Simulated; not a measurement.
Data:

```xyz
3
Lattice="0.0000 2.8528 2.7815 2.8528 0.0000 2.7815 2.8528 2.8528 0.0000" Properties=species:S:1:pos:R:3 pbc="T T T"
Li     1.4264     1.4264     1.3908
Li     4.2792     4.2792     4.1723
S      0.0000     0.0000     0.0000
```

No spin polarisation.

The values are results of PBE/PAW, no spin-orbit coupling, not measurements. k-mesh 10×10×10 (Γ-centred); smearing 0.05 eV (Fermi–Dirac).

**Question.** Predict the gap character, hole mass, pressure and electron mass.

**Answer.** 
- Gap character: indirect, Γ → M
- Hole mass: 0.48 mₑ along z, 0.91 mₑ across (at Γ)
- Pressure (mean of the normal stresses, compression positive): 1.08 GPa
- Electron mass: 0.60 mₑ along k, 0.35 mₑ across (at X)

The cells carry an imposed strain or load. Masses are band curvatures over ±0.01 Å⁻¹ around the edge. Along k means along the line from Γ to the band edge. No phonon test of stability was made. The cell was made from Li2S in the anti-fluorite structure (space group Fm-3m, No. 225) by this change: uniaxial strain ε_zz = −2.50 %.
